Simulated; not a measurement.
Amorphous B₂₄O₃₆, 60 atoms at 1.90 g/cm³, one PBE-relaxed geometry, zone centre. Methods: PBE, scalar-relativistic without spin-orbit coupling; r2SCAN, scalar-relativistic without spin-orbit coupling; HSE06, scalar-relativistic without spin-orbit coupling. Plane waves to 420 eV (r2SCAN 500 eV); exact exchange is cut at the cell's faces. At PBE the levels at the filled edge of the gap are localised (band-tail or defect states), and the nearest spread-out levels lie 6.1 eV apart at the zone centre. All rungs ran without spin polarisation.

The cell was made by melting and quenching with the CHGNet potential and then relaxed with DFT. O atoms were pushed apart under 1.9 Å during the dynamics, to hinder bonds among them. The hot cell started wider than the set density and was brought back towards it in steps. It is the lowest in DFT energy of 2 quenches. It is a model cell: composition and starting density were chosen by hand, and all elements were melted together. No dispersion term was used. Its density started from a set value of 1.90 and ended at 1.90 g/cm³. Cooling (nominally 81 K/ps over its main leg) ran many orders faster than in experiment, which tends to leave more defects and strain. One small periodic cell is one sample of the glass; other quenches scatter about these values. The volume was held where the preparation left it and the shape relaxed, at a PBE pressure of 1.7 GPa. Stress components on the final sampling reach 1.7 GPa.

The relaxation ran on the zone centre alone. At PBE the level gap is 5.79 eV on a 2×2×2 Γ-centred mesh, and the spacing at the zone centre alone 5.79 eV.

Q: What zone-centre spacing does r2SCAN give, roughly?

A: 6.35 eV (+0.56 eV against PBE).

Q: What zone-centre spacing does HSE06 give, roughly?

A: 7.56 eV (+1.77 eV against PBE).

The highest filled and the lowest empty state spread over these numbers of atoms (participation numbers): PBE: 11.2 and 52.4; r2SCAN: 10.9 and 54.0; HSE06: 10.9 and 54.0.
